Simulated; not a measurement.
# Rb, response to strain

The parent structure is Rb in the bcc (W type) structure (space group Im-3m, No. 229; a = 5.5713 Å; relaxed with 0.1 eV smearing). Axes: x, y, z lie along the cube axes.

Strains are applied to the cell and any free atomic positions relax; under biaxial strain the out-of-plane vector relaxes too.

All numbers come from PBEsol, no spin-orbit coupling.

Notes on the quantities. energy relative to the base: free energy F.

```json
[
 {"change": "base", "energy relative to the base": "0 meV/atom", "volume per atom": "86.46 Å³"},
 {"change": "biaxial strain −3.00 %, plane normal [001], relaxed out of plane", "energy relative to the base": "+0.4 meV/atom", "volume per atom": "86.27 Å³"},
 {"change": "biaxial strain −2.50 %, plane normal [001], relaxed out of plane", "energy relative to the base": "+0.3 meV/atom", "volume per atom": "86.20 Å³"},
 {"change": "biaxial strain −2.00 %, plane normal [001], relaxed out of plane", "energy relative to the base": "+0.2 meV/atom", "volume per atom": "86.20 Å³"},
 {"change": "biaxial strain −1.50 %, plane normal [001], relaxed out of plane", "energy relative to the base": "+0.1 meV/atom", "volume per atom": "86.22 Å³"},
 {"change": "biaxial strain −1.00 %, plane normal [001], relaxed out of plane", "energy relative to the base": "+0.1 meV/atom", "volume per atom": "86.23 Å³"},
 {"change": "biaxial strain −0.50 %, plane normal [001], relaxed out of plane", "energy relative to the base": "0.0 meV/atom", "volume per atom": "[?]"},
 {"change": "biaxial strain +1.00 %, plane normal [001], relaxed out of plane", "energy relative to the base": "+0.1 meV/atom", "volume per atom": "86.76 Å³"},
 {"change": "biaxial strain +1.50 %, plane normal [001], relaxed out of plane", "energy relative to the base": "+0.2 meV/atom", "volume per atom": "86.99 Å³"},
 {"change": "biaxial strain +2.00 %, plane normal [001], relaxed out of plane", "energy relative to the base": "+0.3 meV/atom", "volume per atom": "87.23 Å³"}
]
```

Q: What belongs in the blanks?

A: 
- biaxial strain −0.50 %, plane normal [001], relaxed out of plane, volume per atom: 86.35 Å³

No phonon test of stability was made. The final runs are not spin-polarised.
